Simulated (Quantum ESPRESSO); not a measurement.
**Quantum ESPRESSO run on Sc2Co (I4/mcm, 6 atoms in the cell): self-consistent single point**

Level of theory: PBEsol, PSlibrary ultrasoft (PBE) pseudopotentials (plane waves; Quantum ESPRESSO).

Input:

```fortran
&CONTROL
   calculation = 'scf',
   prefix = 'run',
   outdir = './out',
   pseudo_dir = './',
   tprnfor = .true.,
   tstress = .true.,
/
&SYSTEM
   ibrav = 0,
   nat = 6,
   ntyp = 2,
   ecutwfc = 55,
   ecutrho = 440,
   occupations = 'smearing',
   smearing = 'fd',
   degauss = 0.0036749,
   input_dft = 'pbesol',
/
&ELECTRONS
   conv_thr = 1.0e-11,
   mixing_beta = 0.4,
/
ATOMIC_SPECIES
Sc    44.9559  Sc.pbe-spn-rrkjus_psl.1.0.0.UPF
Co    58.9332  Co.pbe-n-rrkjus_psl.1.0.0.UPF
CELL_PARAMETERS {angstrom}
  -3.1500760000     3.1500760000     2.8216030000
   3.1500760000    -3.1500760000     2.8216030000
   3.1500760000     3.1500760000    -2.8216030000
ATOMIC_POSITIONS {angstrom}
Sc    2.0260658817   -1.1240101183    2.8216030000
Sc    1.1240101183    4.2740861183    0.0000000000
Sc    1.1240101183    2.0260658817    2.8216030000
Sc    2.0260658817    1.1240101183    0.0000000000
Co    0.0000000000    0.0000000000    4.2324045000
Co    0.0000000000    0.0000000000    1.4108015000
K_POINTS {automatic}
5 5 5  0 0 0
```

Log, with long lists cut:

```
     file Sc.pbe-spn-rrkjus_psl.1.0.0.UPF: wavefunction(s)  3S 3P renormalized
     file Co.pbe-n-rrkjus_psl.1.0.0.UPF: wavefunction(s)  3D renormalized

     Message from routine setup:
     using ibrav=0 with symmetry is DISCOURAGED, use correct ibrav instead
     G-vector sticks info
     --------------------
     sticks:   dense  smooth     PW     G-vecs:    dense   smooth      PW
     Sum        3151    1571    449               117855    41677    6257

     bravais-lattice index     =            0
     lattice parameter (alat)  =       9.9650  a.u.
     unit-cell volume          =     755.7786 (a.u.)^3
     number of atoms/cell      =            6
     number of atomic types    =            2
     number of electrons       =        62.00
     number of Kohn-Sham states=           37
     kinetic-energy cutoff     =      55.0000  Ry
     charge density cutoff     =     440.0000  Ry
     scf convergence threshold =      1.0E-11
     mixing beta               =       0.4000
     number of iterations used =            8  plain     mixing
     Exchange-correlation= PBESOL
                           (   1   4  10   8   0   0   0)

     crystal axes: (cart. coord. in units of alat)
               a(1) = (  -0.597366   0.597366   0.535076 )
               a(2) = (   0.597366  -0.597366   0.535076 )
               a(3) = (   0.597366   0.597366  -0.535076 )

     reciprocal axes: (cart. coord. in units 2 pi/alat)
               b(1) = (  0.000000  0.837007  0.934446 )
               b(2) = (  0.837007  0.000000  0.934446 )
               b(3) = (  0.837007  0.837007  0.000000 )

     ./Sc.pbe-spn-rrkjus_psl.1.0.0.UPF
     Pseudo is Ultrasoft + core correction, Zval = 11.0
     Using radial grid of 1173 points,  6 beta functions with:
     Q(r) pseudized with 0 coefficients

     ./Co.pbe-n-rrkjus_psl.1.0.0.UPF
     Pseudo is Ultrasoft + core correction, Zval =  9.0
     Using radial grid of 1193 points,  6 beta functions with:
     Q(r) pseudized with 0 coefficients

     atomic species   valence    mass     pseudopotential
     Sc               11.00    44.95590     Sc( 1.00)
     Co                9.00    58.93320     Co( 1.00)

     16 Sym. Ops., with inversion, found ( 8 have fractional translation)

   Cartesian axes

     site n.     atom                  positions (alat units)
         1        Sc     tau(   1) = (   0.3842142  -0.2131523   0.5350763  )
         2        Sc     tau(   2) = (   0.2131523   0.8105188   0.0000000  )
         3        Sc     tau(   3) = (   0.2131523   0.3842142   0.5350763  )
         4        Sc     tau(   4) = (   0.3842142   0.2131523   0.0000000  )
         5        Co     tau(   5) = (   0.0000000   0.0000000   0.8026144  )
         6        Co     tau(   6) = (   0.0000000   0.0000000   0.2675381  )

     number of k points=    18  Fermi-Dirac smearing, width (Ry)=  0.0037
                       cart. coord. in units 2pi/alat
        k(    1) = (   0.0000000   0.0000000   0.0000000), wk =   0.0160000
        k(    2) = (   0.1674014   0.1674014   0.0000000), wk =   0.0640000
        k(    3) = (   0.3348029   0.3348029   0.0000000), wk =   0.0640000
   [... 15 lines left out ...]

     Dense  grid:   117855 G-vectors     FFT dimensions: (  72,  72,  72)

     Smooth grid:    41677 G-vectors     FFT dimensions: (  48,  48,  48)

     Initial potential from superposition of free atoms

     starting charge      61.9894, renormalised to      62.0000

     Self-consistent Calculation

     iteration #  1     ecut=    55.00 Ry     beta= 0.40
     Davidson diagonalization with overlap
     ethr =  1.00E-02,  avg # of iterations =  2.0

     total energy              =    -539.80209779 Ry
     estimated scf accuracy    <       4.82655233 Ry

     iteration #  2     ecut=    55.00 Ry     beta= 0.40
     Davidson diagonalization with overlap
     c_bands:  1 eigenvalues not converged
     ethr =  7.78E-03,  avg # of iterations = 11.8

     total energy              =    -539.66287305 Ry
     estimated scf accuracy    <      79.31652448 Ry

     iteration #  3     ecut=    55.00 Ry     beta= 0.40
     Davidson diagonalization with overlap
     ethr =  7.78E-03,  avg # of iterations =  6.3

     total energy              =    -541.89110925 Ry
     estimated scf accuracy    <      10.83061549 Ry

   [... 35 blocks of this kind left out ...]

     iteration # 39     ecut=    55.00 Ry     beta= 0.40
     Davidson diagonalization with overlap
     ethr =  1.32E-12,  avg # of iterations =  1.8

     total energy              =    -542.50957494 Ry
     estimated scf accuracy    <          2.7E-10 Ry

     iteration # 40     ecut=    55.00 Ry     beta= 0.40
     Davidson diagonalization with overlap
     ethr =  4.34E-13,  avg # of iterations =  9.3

     End of self-consistent calculation

          k = 0.0000 0.0000 0.0000 (  5165 PWs)   bands (ev):

   -38.3345 -38.2835 -38.2562 -38.2562 -17.1935 -17.1042 -17.1042 -17.0434
   -17.0434 -17.0346 -16.9551 -16.8590 -16.8315 -16.8315 -16.8076 -16.7893
     4.6654   8.1778   8.2345   8.5626   8.5626   8.9190   8.9578   9.4184
     9.4365   9.9870   9.9870  10.3076  10.8677  10.8677  11.0509  11.5199
    11.5199  11.5533  11.5842  11.7960  11.7962

          k = 0.1674 0.1674 0.0000 (  5210 PWs)   bands (ev):

   -38.3280 -38.2860 -38.2601 -38.2563 -17.1717 -17.1125 -17.1057 -17.0943
   -17.0339 -16.9710 -16.9329 -16.8713 -16.8560 -16.8492 -16.8093 -16.7974
     5.0109   8.0749   8.3057   8.6122   8.7035   8.7909   9.0752   9.1722
     9.4189   9.9413  10.0278  10.1174  10.7580  10.8065  10.8974  11.2377
    11.3301  11.6188  11.6237  11.6662  11.9254

   [... 16 blocks of this kind left out ...]

     the Fermi energy is    10.8857 ev

!    total energy              =    -542.50957494 Ry
     estimated scf accuracy    <          9.1E-12 Ry
     smearing contrib. (-TS)   =      -0.00470585 Ry
     internal energy E=F+TS    =    -542.50486908 Ry

     The total energy is F=E-TS. E is the sum of the following terms:
     one-electron contribution =    -157.24076478 Ry
     hartree contribution      =     113.26507688 Ry
     xc contribution           =    -133.61675443 Ry
     ewald contribution        =    -364.91242675 Ry

     convergence has been achieved in  40 iterations

     Forces acting on atoms (cartesian axes, Ry/au):

     atom    1 type  1   force =    -0.00171092   -0.00171092   -0.00000000
     atom    2 type  1   force =     0.00171092    0.00171092   -0.00000000
     atom    3 type  1   force =     0.00171092   -0.00171092    0.00000000
     atom    4 type  1   force =    -0.00171092    0.00171092    0.00000000
     atom    5 type  2   force =     0.00000000   -0.00000000   -0.00000000
     atom    6 type  2   force =    -0.00000000    0.00000000    0.00000000

     Total force =     0.004839     Total SCF correction =     0.000001

          total   stress  (Ry/bohr**3)                   (kbar)     P=      -46.70
  -0.00030973  -0.00000000  -0.00000000          -45.56       -0.00       -0.00
  -0.00000000  -0.00030973   0.00000000           -0.00      -45.56        0.00
  -0.00000000  -0.00000000  -0.00033284           -0.00       -0.00      -48.96

   JOB DONE.
```

The run converged in 40 iterations.

The starting cell comes from a database of computed structures (which also holds hypothetical and non-ambient phases and stackings), without a prior relaxation at this level. Its lattice was rescaled by a random factor within 2.5 % of one. Spin polarisation is off. With a pressure of about -5 GPa the cell is away from its equilibrium volume at this level.

Cost on one core of a shared machine: roughly 5 min.
